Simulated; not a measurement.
The reference is Ba in the bcc (W type) structure (space group Im-3m, No. 229; a = 5.024 Å; relaxed with 0.1 eV smearing). Axes: x, y, z lie along the cube axes.

All numbers come from PBE (PAW; 420 eV plane waves; spin-orbit coupling left out).

Strains are applied to the cell and any free atomic positions relax.

One change was made to it. Results:

```json
[
 {"quantity": "energy relative to the base (free energy F)", "base": "0 meV/atom", "after": "+1.5 meV/atom"},
 {"quantity": "band gap", "base": "zero", "after": "zero"},
 {"quantity": "shortest interatomic distance", "base": "4.351 Å", "after": "4.315 Å"}
]
```

Problem. Name the change that was made.
A. uniaxial strain ε_zz = −1.00 %
B. uniaxial strain ε_zz = −0.50 %
C. uniaxial strain ε_zz = +1.50 %
D. uniaxial strain ε_zz = +2.50 %
E. uniaxial strain ε_zz = −2.50 %

Solution. E, uniaxial strain ε_zz = −2.50 %. For comparison, the shortest interatomic distance in the other runs: uniaxial strain ε_zz = +1.50 % gives 4.373 Å; uniaxial strain ε_zz = −0.50 % gives 4.344 Å; uniaxial strain ε_zz = +2.50 % gives 4.388 Å; uniaxial strain ε_zz = −1.00 % gives 4.337 Å.

No phonon test of stability was made.
